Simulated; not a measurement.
# Band edges of KNbO3 (Pm-3m) under hydrostatic pressure

Cell and atoms are relaxed with PBEsol to each stress (compression positive); bands and masses by PBEsol with spin-orbit coupling, rigid bands (plane waves, PAW).

Space group Pm-3m (No. 221); a = 3.986 Å, b = 3.986 Å, c = 3.986 Å, α = 90.00°, β = 90.00°, γ = 90.00°

```json
[
 {"atom": "K", "site": "1a", "symmetry": "m-3m", "x": "0.0000", "y": "0.0000", "z": "0.0000"},
 {"atom": "Nb", "site": "1b", "symmetry": "m-3m", "x": "0.5000", "y": "0.5000", "z": "0.5000"},
 {"atom": "O", "site": "3c", "symmetry": "4/mm.m", "x": "0.0000", "y": "0.5000", "z": "0.5000"}
]
```

```json
[
 {"stress (GPa)": "-2.00", "ln(V/V₀) (%)": "1.07", "gap (eV)": "1.467", "mean mₑ*": "0.46"},
 {"stress (GPa)": "0", "ln(V/V₀) (%)": "0", "gap (eV)": "1.486", "mean mₑ*": "0.46"},
 {"stress (GPa)": "2.00", "ln(V/V₀) (%)": "-1.03", "gap (eV)": "1.506", "mean mₑ*": "0.45"},
 {"stress (GPa)": "5.00", "ln(V/V₀) (%)": "-2.48", "gap (eV)": "1.533", "mean mₑ*": "0.45"},
 {"stress (GPa)": "10.00", "ln(V/V₀) (%)": "-4.73", "gap (eV)": "1.577", "mean mₑ*": "0.44"}
]
```

 Masses are conductivity masses at 300 K in electron masses, harmonic means over x, y and z.

Problem. Estimate the bulk modulus from the two loads next to zero.

Solution. B ≈ −Δp/Δln V = 4.00 GPa/2.10 % = 190 GPa (PBEsol), a mean over this interval.

Problem. How fast does the gap move on either side of zero load?

Solution. Under tension, (1.467 − 1.486) eV over -2.00 GPa = 9 meV/GPa, or about -1.8 eV per unit ln V; under compression, (1.533 − 1.486) eV over 5.00 GPa = 9 meV/GPa, or about -1.9 eV per unit ln V. The two slopes part by 0 meV/GPa; gaps are resolved to about 0.01 eV, which allows 7 meV/GPa, so these rows don't tell them apart.

Masses are those of dilute carriers in rigid bands with one relaxation time, without polarons. Third decimals of gaps are kept for the arithmetic. Every relaxation keeps the starting phase (space group Pm-3m under this load), so a transition, a distortion that breaks the symmetry or fracture can't show.

KNbO3 (Pm-3m): a high-temperature phase held by its symmetry.
